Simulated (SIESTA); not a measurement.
**A self-consistent single point of a (001) slab of Y (cut from a parent of space group no. 194; 4 atoms in the cell) with SIESTA**

Computed with GGA PBE, numerical atomic orbitals DZP, PseudoDojo PBE standard norm-conserving potentials (rewritten from UPF to PSML) in SIESTA 5.4.2.

This input was run:

```
# files in the folder: Y.psml (PseudoDojo PBE standard)
SystemName  Y
SystemLabel y

NumberOfAtoms                4
NumberOfSpecies              1
%block ChemicalSpeciesLabel
  1 39 Y
%endblock ChemicalSpeciesLabel
LatticeConstant              1.0 Ang
%block LatticeVectors
     3.639050000    0.000000000    0.000000000
    -1.819525000    3.151510000    0.000000000
     0.000000000    0.000000000   22.569211000
%endblock LatticeVectors
AtomicCoordinatesFormat      Ang
%block AtomicCoordinatesAndAtomicSpecies
     1.819526820    1.050502283    9.856403259  1
    -0.000001820    2.101007717    6.999998776  1
     1.819526820    1.050502283   15.569212224  1
    -0.000001820    2.101007717   12.712807741  1
%endblock AtomicCoordinatesAndAtomicSpecies

XC.functional                GGA
XC.authors                   PBE
PAO.BasisSize                DZP
PAO.EnergyShift              0.01 Ry
MeshCutoff                   300 Ry
%block kgrid.MonkhorstPack
   10   0   0  0.0
    0  10   0  0.0
    0   0   1  0.0
%endblock kgrid.MonkhorstPack
OccupationFunction           MP
OccupationMPOrder            0
ElectronicTemperature        1160.45 K

MaxSCFIterations             150
SCF.Mixer.Method             Pulay
SCF.Mixer.Weight             0.25
SCF.Mixer.History            8
SCF.DM.Tolerance             1.0E-05
Diag.ParallelOverK           true
WriteForces                  true
```

The program printed (abridged):

```
reinit: Reading from file input.fdf

reinit: System Name: Y
reinit: System Label: y

coor:   Atomic-coordinates input format  =     Cartesian coordinates
coor:                                          (in Angstroms)

siesta: Atomic coordinates (Bohr) and species
siesta:      3.43841   1.98516  18.62590  1        1
siesta:     -0.00000   3.97033  13.22808  1        2
siesta:      3.43841   1.98516  29.42155  1        3
siesta:     -0.00000   3.97033  24.02372  1        4

siesta: System type = slab

initatomlists: Number of atoms, orbitals, and projectors:      4    76    72

siesta: ******************** Simulation parameters ****************************
redata: Spin configuration                          = none
redata: Time-Reversal Symmetry                      = T
redata: Number of Atomic Species                    =        1
redata: Mesh Cutoff                                 =   300.0000 Ry
redata: Net charge of the system                    =     0.0000 |e|
redata: Min. number of SCF Iter                     =        0
redata: Max. number of SCF Iter                     =      150
redata: SCF convergence failure will abort job
redata: SCF mix quantity                            = Hamiltonian
redata: Mix DM or H after convergence               =   F
redata: Recompute H after scf cycle                 =   F
redata: Mix DM in first SCF step                    =   T
redata: No kicks to SCF
redata: DM Mixing Weight for Kicks                  =     0.5000
redata: Require Harris convergence for SCF          =   F
redata: Harris energy tolerance for SCF             =     0.000100 eV
redata: Require DM convergence for SCF              =   T
redata: DM tolerance for SCF                        =     0.000010
redata: Require EDM convergence for SCF             =   F
redata: EDM tolerance for SCF                       =     0.001000 eV
redata: Require H convergence for SCF               =   T
redata: Hamiltonian tolerance for SCF               =     0.001000 eV
redata: Require (free) Energy convergence for SCF   =   F
redata: (free) Energy tolerance for SCF             =     0.000100 eV
redata: Using DFT-D3 dispersion                     =   F
redata: Using Saved Data (generic)                  =   F
redata: Method of Calculation                       = Diagonalization
redata: Electronic Temperature                      =  1160.4500 K
redata: Number of TDED substeps                     =        3
redata: Dynamics option                             = Single-point calculation
redata: Save all siesta data in one NC              =   F
redata: ***********************************************************************

%block SCF.Mixers
  Pulay
%endblock SCF.Mixers

%block SCF.Mixer.Pulay
  # Mixing method
  method pulay
  variant stable

  # Mixing options
  weight 0.2500
  weight.linear 0.2500
  history 8
%endblock SCF.Mixer.Pulay

DM_history_depth set to one: no extrapolation allowed by default for geometry relaxation
Size of DM history Fstack: 1
Total number of electrons:    44.000000
Total ionic charge:    44.000000

* ProcessorY, Blocksize:    1  64

* Orbital distribution balance (max,min):    76    76

k-point displ. along   1 input, could be:     0.00    0.50
k-point displ. along   2 input, could be:     0.00    0.50
 Kpoints in:           60 . Kpoints trimmed:           56

siesta: k-grid: Number of k-points = 56
siesta: k-points from Monkhorst-Pack grid
siesta: k-cutoff (effective) =    11.285 Ang
siesta: k-point supercell and displacements
siesta: k-grid:    10     0     0      0.000
siesta: k-grid:     0    10     0      0.000
siesta: k-grid:     0     0     1      0.000

diag: Algorithm                                     = D&C
diag: Parallel over k                               =   F
diag: Use parallel 2D distribution                  =   F
diag: Parallel block-size                           = 64
diag: Parallel distribution                         =     1 x     1
diag: Used triangular part                          = Lower
diag: Absolute tolerance                            =  0.100E-15
diag: Orthogonalization factor                      =  0.100E-05
diag: Memory factor                                 =  1.0000

superc: Internal auxiliary supercell:     5 x     5 x     1  =      25
superc: Number of atoms, orbitals, and projectors:    100   1900   1800

                        Single-point calculation

superc: Internal auxiliary supercell:     5 x     5 x     1  =      25
superc: Number of atoms, orbitals, and projectors:    100   1900   1800

outcell: Unit cell vectors (Ang):
        3.639050    0.000000    0.000000
       -1.819525    3.151510    0.000000
        0.000000    0.000000   22.569211

outcell: Cell vector modules (Ang)   :    3.639050    3.639050   22.569211
outcell: Cell angles (23,13,12) (deg):     90.0000     90.0000    120.0000
outcell: Cell volume (Ang**3)        :    258.8351
new_DM -- step:     1
Initializing Density Matrix...

Attempting to read DM from file... Failed...
DM filled with atomic data:

InitMesh: MESH = 36 x 36 x 240 = 311040
InitMesh: Mesh cutoff (required, used) =   300.000   312.530 Ry

stepf: Methfessel-Paxton step function
       Using Hermite-Gauss polynomials of order  0

        iscf     Eharris(eV)        E_KS(eV)     FreeEng(eV)     dDmax    Ef(eV) dHmax(eV)
   scf:    1    -4385.197949    -4422.306280    -4422.340588  1.680431 -3.947137 19.847396
   scf:    2    -3592.012131    -4188.687723    -4188.709157  0.576846 -2.645415 89.388218
   scf:    3    -4439.996283    -4436.351124    -4436.400686  0.472251 -3.309849  1.199256
   scf:    4    -4435.755600    -4436.252413    -4436.308245  0.042251 -3.294397  3.646919
   scf:    5    -4431.026406    -4435.087783    -4435.124378  0.067930 -3.592886  6.901123
   scf:    6    -4437.030626    -4436.500473    -4436.547229  0.035555 -3.477100  1.560137
   [... 5 lines left out ...]
   scf:   12    -4436.571798    -4436.571812    -4436.621682  0.000145 -3.423427  0.064311
   scf:   13    -4436.572263    -4436.572103    -4436.621817  0.000327 -3.424147  0.000475
   scf:   14    -4436.572131    -4436.572118    -4436.621816  0.000071 -3.424142  0.005506
   scf:   15    -4436.572089    -4436.572104    -4436.621817  0.000042 -3.424088  0.000719
   scf:   16    -4436.572107    -4436.572106    -4436.621817  0.000005 -3.424097  0.000082

SCF Convergence by DM+H criterion
max |DM_out - DM_in|         :     0.0000052934
max |H_out - H_in|      (eV) :     0.0000824430
SCF cycle converged after 16 iterations

Using DM_out to compute the final energy and forces

siesta: E_KS(eV) =            -4436.5721

siesta: E_KS - E_eggbox =     -4436.5721

siesta: Atomic forces (eV/Ang):
     1   -0.000005    0.000003   -0.196203
     2    0.000003   -0.000001    0.220219
     3   -0.000003    0.000001   -0.220265
     4    0.000005   -0.000003    0.196249
   Tot   -0.000000    0.000000   -0.000000
   Max    0.220265
   Res    0.120424    sqrt( Sum f_i^2 / 3N )
   Max    0.220265    constrained

Stress tensor Voigt[x,y,z,yz,xz,xy] (kbar):       14.22       14.22        8.15       -0.00        0.00        0.00
(Free)E + p*V (eV/cell)    -4438.5919
Target enthalpy (eV/cell)    -4436.6218

siesta: Program's energy decomposition (eV):
siesta: Ebs     =     -1057.416933
siesta: Eions   =      6883.921552
siesta: Ena     =      1541.628415
siesta: Ekin    =      1249.911641
siesta: Enl     =       456.579627
siesta: Eso     =         0.000000
siesta: Edftu   =         0.000000
siesta: DEna    =        59.290959
siesta: DUscf   =         1.206349
siesta: DUext   =         0.000000
siesta: Ex      =      -794.665623
siesta: Ec      =       -66.601922
siesta: Exc     =      -861.267545
siesta: Eharris =     -4436.572107
siesta: Etot    =     -4436.572106
siesta: FreeEng =     -4436.621817

siesta: Atomic forces (eV/Ang):
siesta:      1   -0.000005    0.000003   -0.196203
siesta:      2    0.000003   -0.000001    0.220219
siesta:      3   -0.000003    0.000001   -0.220265
siesta:      4    0.000005   -0.000003    0.196249
siesta: ----------------------------------------
siesta:    Tot   -0.000000    0.000000   -0.000000

siesta: Stress tensor (static) (eV/Ang**3):
siesta:     0.008872    0.000001    0.000000
siesta:     0.000001    0.008873   -0.000000
siesta:     0.000000   -0.000000    0.005088

siesta: Cell volume =        258.835052 Ang**3

siesta: Pressure (static):
siesta:                Solid            Molecule  Units
siesta:          -0.00008290         -0.00006429  Ry/Bohr**3
siesta:          -0.00761116         -0.00590246  eV/Ang**3
siesta:         -12.19442283         -9.45678285  kBar

siesta: Electric dipole (a.u.)  =    0.000000    0.000000    0.000026
siesta: Electric dipole (Debye) =    0.000000    0.000000    0.000067
```

The run converged in 16 iterations.

The starting cell has typed, rounded lattice constants, without a prior relaxation at this level. The slab is cut from that crystal, and its faces are unrelaxed. Its lattice was rescaled by up to half a per cent. Values carry the incompleteness of an atom-centred basis.

Cost on one core of a shared machine: roughly 50 s.
